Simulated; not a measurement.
A geometry from early in the relaxation of W on the 1x1 (10-10) surface of wurtzite AlN (cut with top plane Al + N), one in a 2x1 cell, started at the site 'hollow Al-Al-N-N'.

```
CELL_PARAMETERS angstrom
      6.26051     0.00000     0.00000
      0.00000     5.01816     0.00000
      0.00000     0.00000    28.50000
ATOMIC_POSITIONS crystal
  Al 0.25000 0.02241 0.35083
  Al 0.75000 0.02241 0.35083
  N  0.25000 0.37314 0.34316
  N  0.75000 0.37314 0.34316
  Al 0.00000 0.48987 0.37024
  Al 0.50000 0.48987 0.37024
  N  0.00000 0.87145 0.37292
  N  0.50000 0.87145 0.37292
  Al 0.00000 0.99850 0.43815
  Al 0.50000 0.99850 0.43815
  N  0.00000 0.37756 0.43675
  N  0.50000 0.37756 0.43675
  Al 0.25000 0.49439 0.46754
  Al 0.75000 0.49439 0.46754
  N  0.25000 0.87668 0.46832
  N  0.75000 0.87668 0.46832
  Al 0.25000 0.99439 0.53246
  Al 0.75000 0.99439 0.53246
  N  0.25000 0.37668 0.53168
  N  0.75000 0.37668 0.53168
  Al 0.00000 0.49850 0.56185
  Al 0.50000 0.49850 0.56185
  N  0.00000 0.87756 0.56325
  N  0.50000 0.87756 0.56325
  Al 0.00000 0.98987 0.62976
  Al 0.50000 0.98987 0.62976
  N  0.00000 0.37145 0.62708
  N  0.50000 0.37145 0.62708
  Al 0.25000 0.52241 0.64917
  Al 0.75000 0.52241 0.64917
  N  0.25000 0.87314 0.65684
  N  0.75000 0.87314 0.65684
  W  0.03432 0.68066 0.73473
```

Set-up: 33 atoms, 8.9 Å thick at the start under the adsorbate (thin: gaps and levels are the slab's own); mesh 3x4x1; 0.01 eV smearing; dipole correction on; one frame; symmetry of the start imposed; spin-polarised, no spin-orbit, no U, no dispersion correction.

Task: Which of the free atoms feel forces over three tenths of the largest in PBE, and what are they? Held atoms (counted from 1): 1, 2, 3, 4, 5, 6, 7, 8, 9, 10, 11, 12, 13, 14, 15, 16.

Result: 

```json
[
 {"atom": "Al29", "Fx (eV/Å)": "-0.12", "Fy": "-0.88", "Fz": "0.78"},
 {"atom": "Al30", "Fx (eV/Å)": "0.25", "Fy": "-0.58", "Fz": "0.80"},
 {"atom": "N27", "Fx (eV/Å)": "-0.03", "Fy": "-0.10", "Fz": "-0.79"},
 {"atom": "W33", "Fx (eV/Å)": "0.00", "Fy": "0.13", "Fz": "-0.63"},
 {"atom": "Al25", "Fx (eV/Å)": "-0.13", "Fy": "0.43", "Fz": "-0.34"},
 {"atom": "N31", "Fx (eV/Å)": "-0.20", "Fy": "0.41", "Fz": "0.23"},
 {"atom": "Al26", "Fx (eV/Å)": "0.12", "Fy": "0.38", "Fz": "-0.07"}
]
```
